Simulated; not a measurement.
Rock-salt TmN, treated with PBEsol (PAW).

Run with plane-wave cutoff 500 eV, 14×14×14 k mesh, Fermi–Dirac smearing 0.05 eV, spin-polarised with parallel moments, scalar-relativistic PAW data made under PBE.

Cell (relaxed at this level):

Space group Fm-3m (No. 225); a = b = c = 4.7454 Å, α = β = γ = 90.00°

```tsv
atom	site	symmetry	x	y	z
Tm	4a	m-3m	0.0000	0.0000	0.0000
N	4b	m-3m	0.5000	0.5000	0.5000
```
(The calculation used a cell of 2 atoms; values per cell refer to that cell.)

Problem. Estimate the magnetic moment (largest site, within a sphere) that the calculation returns.

Solution. 
- magnetic moment (largest site, within a sphere) = 1.73 μB

The run finds no gap.

Note: the magnetic order was assumed, not searched for or taken from measurement; the 4f shell is treated without U or exact exchange, so its levels and filling can be wrong.

Moments are spin moments.

Spin–orbit coupling is not included.

The computed numbers hold no vibrational or temperature effects.
